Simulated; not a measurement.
The parent structure is Ti in the hcp (Mg type) structure (space group P6_3/mmc, No. 194; a = 2.939 Å, c = 4.654 Å; relaxed with 0.1 eV smearing). Axes: x lies along a and z along c of the hexagonal cell.

Computed with plane-wave PAW DFT at the PBE level (unnamed code 420 eV), no spin-orbit coupling, earlier PAW set.

Base values:

- Shortest interatomic distance: 2.880 Å
- Band gap: zero

The change: the cell is compressed by 0.43 % along x with no lateral relaxation, atoms relaxed at fixed cell.

Q: What happens to the energy relative to the base, stress, shortest interatomic distance and band gap?

A: The energy is nearly the same; the stress (xx, yy, zz, yz, xz, xy; compression positive) amounts to (0.7, 0.4, 0.3, 0.0, 0.0, 0.0) GPa; the shortest interatomic distance shrinks by 0.006 Å to 2.874 Å; the band gap remains zero.

The cells carry an imposed strain or load. No phonon test of stability was made. All final runs are without spin polarisation.
